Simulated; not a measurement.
Start of a relaxation of (Ga,In)P alloy cell GaIn3P4 (zinc blende start), prepared with a machine-learned potential:

```xyz
64
Lattice="11.6325 -0.0007 0.0013 -0.0007 11.6202 0.0002 0.0013 0.0002 11.6296" Properties=species:S:1:pos:R:3 pbc="T T T"
Ga     5.8428     0.0072     0.0423
Ga     8.7225     2.9163     0.0008
In     8.6769     0.0690     2.9409
In    -0.0134    -0.0066    -0.0425
In     2.9700     2.8435    -0.0291
In     5.9547     5.7948    -0.0108
In     8.7032     8.6936    -0.0560
In     2.9569    -0.0587     2.9000
In     5.9108     2.8700     2.8529
In     8.7233     5.7798     2.9644
In     5.8700    -0.0147     5.7783
Ga     8.8061     2.9217     5.8639
In     8.7618    -0.0038     8.6986
In    -0.0876     5.8256    -0.0716
In     2.9519     8.7865     0.0138
In    -0.0713     2.9089     2.9795
In     2.9367     5.8562     2.9637
Ga     5.8247     8.7351     2.8736
Ga    -0.0765     0.0126     5.8398
In     2.8086     2.9234     5.8206
In     5.8585     5.8147     5.8021
In     8.7961     8.7066     5.8582
In     2.8488    -0.0161     8.7309
In     5.9247     2.9004     8.7747
Ga     8.7757     5.7889     8.6751
In     0.0037     8.7301     2.9589
Ga    -0.0841     5.7790     5.9006
In     2.7974     8.6777     5.8096
In    -0.1076     2.9282     8.6601
In     2.8224     5.8644     8.6543
In     5.8491     8.7262     8.7446
Ga    -0.0617     8.6748     8.6880
P      7.3152     1.4476     1.2582
P     10.0915     4.2942     1.3921
P     10.1478     1.4498     4.5493
P      1.4358     1.4450     1.4808
P      4.4069     4.3679     1.4595
P      7.2537     7.3310     1.5564
P     10.1374    10.1617     1.4673
P      4.3782     1.4765     4.3634
P      7.3656     4.2418     4.4554
P     10.2583     7.1861     4.4488
P      7.3831     1.5082     7.1841
P     10.0836     4.4339     7.2015
P     10.0878     1.5248    10.2257
P      1.4276     7.2791     1.4414
P      4.5435    10.1834     1.4486
P      1.3307     4.4853     4.4487
P      4.4651     7.3944     4.3202
P      7.2453    10.0541     4.3037
P      1.3278     1.3855     7.2181
P      4.3680     4.3450     7.2937
P      7.3667     7.2036     7.3484
P     10.3208    10.1694     7.2843
P      4.4761     1.3274    10.2150
P      7.5020     4.3703    10.1584
P     10.1329     7.2663     9.9812
P      1.3494    10.2885     4.4439
P      1.2235     7.2656     7.2496
P      4.3525    10.1410     7.2491
P      1.4251     4.3266    10.1469
P      4.3768     7.2352    10.1823
P      7.2144    10.2792    10.2257
P      1.3374    10.0457    10.0898
```

Computed with PBE (plane waves to 420 eV, PAW). Spin–orbit coupling is left out. Its k-point mesh 2×2×2 shifted by 0.5, 0.5, 0.5, Fermi–Dirac width 0.01 eV.

Held fixed: nothing of the cell; free forces relaxed under 0.03 eV/Å.

Question: What does it relax into, and how much energy is released?

Answer: The energy falls by 0.293 eV, and the end has space group P1.

```xyz
64
Lattice="11.7012 0.0001 0.0002 0.0001 11.6771 0.0005 0.0002 0.0005 11.6929" Properties=species:S:1:pos:R:3 pbc="T T T"
Ga     5.8878     0.0070     0.0166
Ga     8.7601     2.9297    -0.0333
In     8.7546     0.0278     2.9238
In    -0.0265    -0.0074    -0.0304
In     2.9583     2.8858     0.0051
In     5.9106     5.8368     0.0004
In     8.7526     8.7554    -0.0252
In     2.9493    -0.0234     2.9257
In     5.9093     2.8944     2.8982
In     8.7738     5.8085     2.9475
In     5.8829     0.0022     5.8189
Ga     8.8275     2.9344     5.8744
In     8.8011     0.0271     8.7692
In    -0.0543     5.8341    -0.0554
In     2.9497     8.7838    -0.0011
In    -0.0531     2.9203     2.9790
In     2.9217     5.8736     2.9544
Ga     5.8620     8.7868     2.9004
Ga    -0.0360     0.0050     5.8872
In     2.8658     2.9249     5.8539
In     5.9038     5.8367     5.8451
In     8.8208     8.7328     5.8716
In     2.8967    -0.0337     8.7710
In     5.9307     2.9200     8.7942
Ga     8.8286     5.8256     8.7392
In    -0.0015     8.7600     2.9801
Ga    -0.0621     5.8399     5.8920
In     2.8728     8.7629     5.8435
In    -0.0750     2.9444     8.7236
In     2.8687     5.8603     8.7387
In     5.8805     8.7554     8.7967
Ga    -0.0373     8.7287     8.7079
P      7.3360     1.4746     1.2972
P     10.1417     4.2976     1.3839
P     10.2149     1.4445     4.5555
P      1.4472     1.4489     1.4789
P      4.4039     4.3876     1.4796
P      7.2651     7.3647     1.5544
P     10.2334    10.2034     1.4752
P      4.3874     1.4839     4.3813
P      7.4095     4.2674     4.4620
P     10.3073     7.2051     4.4531
P      7.4175     1.5291     7.2196
P     10.1607     4.4551     7.2332
P     10.1642     1.5527    10.2982
P      1.4384     7.3084     1.4502
P      4.5420    10.2346     1.4576
P      1.3588     4.4888     4.4793
P      4.4751     7.3985     4.3255
P      7.2722    10.1268     4.3199
P      1.3639     1.3913     7.2626
P      4.3872     4.3744     7.3200
P      7.4042     7.2282     7.4063
P     10.3592    10.2278     7.3195
P      4.4761     1.3628    10.2884
P      7.4999     4.4104    10.2223
P     10.2139     7.3123    10.0605
P      1.3731    10.3246     4.4654
P      1.2947     7.2884     7.2853
P      4.4062    10.2037     7.3014
P      1.4602     4.3426    10.2139
P      4.3879     7.2755    10.2241
P      7.2556    10.3126    10.2871
P      1.3593    10.1084    10.1454
```
